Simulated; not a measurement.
L1₂ (Cu3Au-type) Pd3Fe, treated with LC-ωPBE (plane waves, PAW).

Numerical settings: plane-wave cutoff 460 eV, 8×8×8 k mesh, Fermi–Dirac smearing 0.05 eV, spin-polarised with parallel moments, scalar-relativistic PAW data made under PBE.

The cell is scaled about its equilibrium volume:

```json
[
 {"V (Å³/atom)": "13.376", "P (GPa)": "12.15", "moment (μB per cell of 4 atoms)": "4.18"},
 {"V (Å³/atom)": "13.728", "P (GPa)": "5.60", "moment (μB per cell of 4 atoms)": "4.27"},
 {"V (Å³/atom)": "14.071", "P (GPa)": "0.13", "moment (μB per cell of 4 atoms)": "4.27"},
 {"V (Å³/atom)": "14.432", "P (GPa)": "-4.61", "moment (μB per cell of 4 atoms)": "4.28"},
 {"V (Å³/atom)": "14.784", "P (GPa)": "-8.74", "moment (μB per cell of 4 atoms)": "4.28"}
]
```

The program is a code for electronic structure.
